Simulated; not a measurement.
The parent structure is BAs in the zinc blende structure (space group F-43m, No. 216; a = 4.732 Å). Axes: x, y, z lie along the cube axes.

Computed with LDA, spin-orbit coupling left out.

The change: tensile biaxial strain of 2.00 % in the plane normal to [001], as in epitaxy on a mismatched substrate; the out-of-plane cell vector and the atoms relax.

Question: How does this affect the hole mass and energy relative to the base?

Answer: The hole mass comes out as 0.23 mₑ out of plane, 0.21 mₑ in plane (at Γ), for the single band that strain leaves on top; in the base, three bands meet at Γ, with masses from 0.11 to 1.9 mₑ depending on band and direction. The energy rises by 10 meV/atom.

The levels and masses belong to the bands next to the band gap. Masses are band curvatures over ±0.01 Å⁻¹ around the edge. No phonon test of stability was made.
